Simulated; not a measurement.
Consider this model of amorphous Si24O46F4.

```
CELL_PARAMETERS angstrom
     10.41406    -0.18701     0.40164
     -0.18701    10.71000     0.26932
      0.40164     0.26932    10.50109
ATOMIC_POSITIONS crystal
  Si 0.18102 0.78662 0.02756
  Si 0.29867 0.99515 0.07296
  Si 0.53543 0.03962 0.58702
  Si 0.84073 0.72579 0.38475
  Si 0.35736 0.35151 0.99751
  Si 0.52440 0.05834 0.09465
  Si 0.34771 0.64353 0.51950
  Si 0.81454 0.45391 0.49381
  Si 0.81238 0.31127 0.75272
  Si 0.99143 0.45096 0.91863
  Si 0.12524 0.35084 0.14986
  Si 0.27343 0.56824 0.09786
  Si 0.00609 0.95018 0.48838
  Si 0.93611 0.20918 0.35814
  Si 0.51235 0.50868 0.45955
  Si 0.55228 0.39741 0.21767
  Si 0.13260 0.97510 0.85699
  Si 0.27072 0.90722 0.58825
  Si 0.66855 0.13955 0.30971
  Si 0.47328 0.76631 0.01285
  Si 0.54337 0.21120 0.83164
  Si 0.66298 0.84613 0.76645
  Si 0.71557 0.65431 0.13353
  Si 0.88519 0.02992 0.74996
  O  0.61533 0.75373 0.08604
  O  0.94179 0.84331 0.40252
  O  0.41330 0.28348 0.87190
  O  0.05679 0.25768 0.26033
  O  0.65177 0.51749 0.18560
  O  0.32195 0.76482 0.60185
  O  0.99701 0.09839 0.44405
  O  0.80773 0.71354 0.23660
  O  0.61563 0.10637 0.45852
  O  0.07871 0.84534 0.93486
  O  0.47038 0.36227 0.09804
  O  0.82362 0.13360 0.29043
  O  0.63360 0.27539 0.25207
  O  0.40364 0.65138 0.11923
  O  0.15869 0.91899 0.48867
  O  0.58079 0.12437 0.95905
  O  0.40148 0.51035 0.58403
  O  0.89409 0.34263 0.87446
  O  0.22359 0.27532 0.05487
  O  0.37770 0.10589 0.14088
  O  0.39408 0.00091 0.54145
  O  0.60622 0.91779 0.64222
  O  0.54893 0.78873 0.86658
  O  0.05857 0.55624 0.83291
  O  0.01297 0.40961 0.06584
  O  0.84349 0.42031 0.64119
  O  0.93333 0.94491 0.63203
  O  0.31175 0.49375 0.96653
  O  0.88398 0.58790 0.43986
  O  0.00604 0.05637 0.83750
  O  0.65798 0.46978 0.48730
  O  0.61447 0.03946 0.21000
  O  0.46399 0.41955 0.34894
  O  0.52128 0.13451 0.70503
  O  0.45124 0.92166 0.06098
  O  0.23858 0.04570 0.94262
  O  0.87068 0.33284 0.41904
  O  0.21141 0.95106 0.72414
  O  0.76365 0.94774 0.82461
  O  0.14345 0.65127 0.09427
  O  0.20003 0.88970 0.14351
  O  0.84146 0.17039 0.70555
  O  0.21794 0.45899 0.20682
  O  0.32202 0.78340 0.94864
  O  0.47724 0.65571 0.41505
  O  0.66040 0.31388 0.80042
  F  0.71081 0.75953 0.46226
  F  0.21845 0.61583 0.45262
  F  0.74238 0.73148 0.71759
  F  0.81315 0.62059 0.01465
```

Methods: PBE, scalar-relativistic without spin-orbit coupling; r2SCAN, scalar-relativistic without spin-orbit coupling; HSE06, scalar-relativistic without spin-orbit coupling. Neutral PBE cell, which sets geometry, pressure and energy: sampling: a 2×2×2 Γ-centred mesh; Fermi-Dirac width 0.02 eV; no spin polarisation. Exact exchange is cut at the faces of this 10 Å cell, which leaves hybrid gaps a finite-size error.

It comes from a melt-quench run on a machine-learned potential (CHGNet), relaxed afterwards by DFT. O and F atoms were pushed apart under 1.9 Å during the dynamics, to hinder bonds among them. The hot cell started wider than the set density and was brought back towards it in steps. It is the lowest in DFT energy of 2 quenches. It is a model cell: composition and starting density were chosen by hand, and all elements were melted together. No dispersion term was used. Its density started from a set value of 2.11 and ended at 2.11 g/cm³. The simulated quench (nominally 1500 K/ps over its main leg) is rapid and tends to freeze in more defects than a deposited or slowly cooled glass has. A cell of this size samples the disorder only roughly. The volume was held where the preparation left it and the shape relaxed.

Q: Give the pressure, the energy against reference phases and the spacing of the highest filled and lowest empty levels.

A: 
The pressure on a 2×2×2 Γ-centred mesh comes out as -0.11 GPa, the largest force and stress component on that mesh (the relaxation ran on the zone centre alone) comes out as 0.02 eV/Å and 0.1 GPa and the energy relative to alpha cristobalite + SiF4 (I-43m) (lowest mix at this level among the phases computed, not always the ambient ones) is 0.165 eV/atom. The level gap on a 2×2×2 Γ-centred mesh (PBE) is 3.93 eV and the level gap at the zone centre (PBE) comes out as 3.93 eV. The level gap at the zone centre (r2SCAN) comes out as 4.55 eV and the level gap at the zone centre (HSE06) is 5.62 eV. The distance between the nearest levels spread over more than a fifth of the atoms or a third of the atoms of their main element (six at least) (PBE, zone centre) is 5.40 eV.

Q: At PBE and the zone centre, how localised are the states just below and above the Fermi level (participation number: the atoms over which a state spreads)?

A: The highest filled state is spread over 1.5 atoms' worth, largest on O48, with weights by element (charge in smoothed Voronoi cells) O 0.93, Si 0.07, F 0.00. The lowest empty state is spread over 57.6 atoms' worth, largest on Si10, with weights by element (charge in smoothed Voronoi cells) O 0.65, Si 0.30, F 0.05.

At PBE the levels at the filled edge of the gap are localised (band-tail or defect states), and the nearest spread-out levels lie 5.4 eV apart at the zone centre.

Bonds are counted up to Si-Si 2.60 Å, Si-O 1.96 Å, Si-F 2.02 Å, O-O 1.58 Å, O-F 1.48 Å, F-F 1.37 Å. Two cations that share two anions don't count as bonded, nor two that share one unless they lie closer than Si-Si 2.38 Å.

Added carriers, by the program with PBE, scalar-relativistic without spin-orbit coupling on the zone centre alone. Charged cells keep the cell fixed and stand in a uniform background, with no image correction, at a width of 0.01 eV; where the count is odd the moment is locked at 1 μB, unless the neutral cell bore moments. Each starts from the undistorted neutral geometry alone. PBE's self-interaction favours spread-out carriers, so it can miss traps that a hybrid finds.

Q: What happens at PBE when the cell takes an extra electron and the atoms relax?

A: Relaxation lowers the charged cell by 0.20 eV. The largest moves are O48 0.46 Å, F74 0.44 Å, O42 0.41 Å, O25 0.26 Å. The level that holds the added charge spreads over 4.7 atoms' worth, most on Si10 (weight 0.40): a localised (trapped) carrier, which neighbours of that atom can share. No bond crosses its cut-off with a change of over 0.15 Å. Made neutral again at that geometry, the cell lies +1.24 eV from the neutral start.

Q: What happens at PBE when the cell takes a hole and the atoms relax?

A: Relaxation lowers the charged cell by 0.50 eV. The largest moves are Si10 0.71 Å, F74 0.49 Å, O48 0.45 Å, O42 0.43 Å. The level that was emptied spreads over 1.9 atoms' worth, most on O48 (weight 0.72): a localised (trapped) carrier, which neighbours of that atom can share. Bonds formed: Si10-F74. Made neutral again at that geometry, the cell lies +1.28 eV from the neutral start.

A PBE run started with 1 μB on atoms that lack a bond or may hold spare charge lost its moments; other starts weren't tried.
